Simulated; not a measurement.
Defect migration in hcp Ru: Zr-vacancy pair (Zr on one host Ru site, one Ru site vacant), neutral cell. Method: PBE, PAW (plane waves to 420 eV).

36-site cell at the relaxed PBE lattice, a 2×2×2 k-point mesh shifted by half a step along c, smearing 0.10 eV, spin-restricted, no finite-size correction. Energies are static. Forms of the defect that were not tried may lie lower. The start lies 0.039 eV above the lowest site run (PBE, single points on a 4×4×4 mesh; 0.168 eV on the 2×2×2 mesh).

Barriers: single points on a 4×4×4 k-point mesh shifted by half a step along c at the bands' geometries (they differ from the bands' own by up to 0.16 eV, and are uncertain by about as much).

The step: Zr and the vacancy change places (Zr-vacancy distance between ideal sites 2.72 Å throughout); the atom moves 2.32 Å along (-0.85, 0.00, 0.00) of the unit cell; the moving atom starts with neighbours 2 Ru at 2.67, Ru at 2.72, 3 Ru at 2.74, 2 Ru at 2.80, 2 Ru at 2.82, Ru at 2.95 Å and ends with 2 Ru at 2.67, Ru at 2.72, 3 Ru at 2.74, 2 Ru at 2.80, 2 Ru at 2.82, Ru at 2.95 Å.

Estimate the migration barrier of this step that PBE, PAW returns for this input.

0.84 eV, the same both ways. At the saddle the moving atom has neighbours 3 Ru at 2.53, Ru at 2.61, 4 Ru at 2.95 Å. The saddle point's order was not checked, and it lies on a symmetry element of the cell, where a band can be held.
